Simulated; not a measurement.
The starting structures come from a database of crystals and need not be the phases stable at ambient conditions.

 Where the default PAW files enter, the runs use the earlier of the program's two default sets.

Crystal: Na$_{2}$CO$_{3}$ (P6_3/mmc, not sure to be the ambient phase, 12 atoms a cell, 11.9 Å³ an atom); both levels run on this one cell.

Complex bands along the normal of (001) by the program (plane waves, PAW, no spin-orbit coupling). r2SCAN gives a gap of 4.05 eV and a slowest mid-gap decay of 0.496 1/Å.

### Question
What does PBE give on the same cell, and what does that do to the current through 2 nm?

### Answer
Gap 3.43 eV, κ = 0.468 1/Å. The mid-gap transmission through 2 nm changes by exp(2 × 20 × (0.496 − 0.468)) = a factor of 3.1 against r2SCAN.

The program is a quantum-chemistry and plane-wave code.
